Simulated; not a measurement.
SiC: response to strain

The parent structure is SiC (space group P6_3mc, No. 186).

```
CELL_PARAMETERS angstrom
      3.05845     0.00000     0.00000
     -1.52923     2.64870     0.00000
      0.00000     0.00000    10.01200
ATOMIC_POSITIONS crystal
  Si 0.00000 0.00000 0.50031
  Si 0.00000 0.00000 0.00031
  Si 0.33333 0.66667 0.25025
  Si 0.66667 0.33333 0.75025
  C  0.00000 0.00000 0.31286
  C  0.00000 0.00000 0.81286
  C  0.33333 0.66667 0.06221
  C  0.66667 0.33333 0.56221
```

Cartesian axes are those of the cell as printed.

Strains are applied to the cell and any free atomic positions relax.

The values are results of LDA (PAW; 420 eV plane waves; scalar-relativistic without spin-orbit coupling), not measurements.

Notes on the quantities. energy relative to the base: free energy F.

| case | width of the top valence band | energy relative to the base | hole mass |
|---|---|---|---|
| base | 2.48 eV | 0 meV/atom | – |
| uniaxial strain ε_zz = −3.00 % | 2.55 eV | +17 meV/atom | 0.26 mₑ along z, 1.8 mₑ across (at Γ) |
| uniaxial strain ε_zz = −2.25 % | 2.52 eV | +9.3 meV/atom | – |
| uniaxial strain ε_zz = −1.50 % | 2.49 eV | +4.1 meV/atom | 0.22 mₑ along z, 1.8 mₑ across (at Γ) |
| uniaxial strain ε_zz = −0.75 % | 2.46 eV | +1.0 meV/atom | 0.22 mₑ along z, 2.9 mₑ across (at Γ) |

The levels and masses belong to the bands next to the band gap. Masses are band curvatures over ±0.01 Å⁻¹ around the edge. Stability against distortions was not tested.
